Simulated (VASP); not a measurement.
**ZnS: transverse stress against strain**

ZnS (zinc blende, F-43m, 18.594 Å³/atom and stress up to 0.13 GPa in the relaxed cell, cube axes along x, y and z) under a strain ε along a cube axis (axis z), the other axes held. LDA in VASP (plane waves, PAW), 480 eV, 10×10×10 Γ-centred mesh, Gaussian smearing 0.05 eV; ions are relaxed, or left where forces stay under 0.02 eV/Å, within the symmetry of each cell. Against the start cell, which lies near the measured one, the relaxed cell differs by -6.1 % in volume; the values below rest on it. Stress is positive for a compressed cell.

Here s stands for strain and y for stress xx.

| strain (%) | stress xx (GPa) |
|---|---|
| -3.00 | ? |
| -1.50 | 1.27 |
| -1.00 | 0.88 |
| -0.50 | 0.50 |
| 0.00 | 0.13 |
| 0.50 | -0.22 |
| 1.00 | -0.56 |
| 1.50 | -0.89 |

Question: Using a straight line, estimate the missing y at s = -3.00 from the other rows, showing the fit.

Answer: Means: s 0, y 0.159. About the means, the sum of products is -5.0400 and the sum of squares of s is 7.0000; the slope is their ratio. Least squares gives y = 0.159 - 0.7200·s. Residuals (row less fit): 0.031, 0.001, -0.019, -0.029, -0.019, 0.001, 0.031; standard error 0.026 (degrees of freedom: 5). The slope gives the elastic constant C12 = 72.0 ± 1.0 GPa (± standard error of the fit, which holds the terms cut off). At the withheld row, y = 0.159 - 0.7200 × (-3.0) = 2.319 GPa. The calculation gives 2.53 GPa, 0.211 GPa above the prediction (6.2 % of the range of y in the table). The row lies outside the fitted rows, so this is an extrapolation. From the scatter of the fitted rows alone, a prediction at this place has a standard error of 0.041 GPa, so the miss is 5.1 times that.

A polynomial of degree 2 through the 12 other runs of the series gives 2.52 there, so most of the miss is curvature that the fit leaves out. Rows are the converged runs of the series near zero and its far end, less any whose ions stayed unrelaxed beside relaxed ones; series whose fitted rows scatter by over a few per cent of the range, as at a crossing or softening among them, aren't shown in this form. Most that stay on the fit to the last digits aren't either.
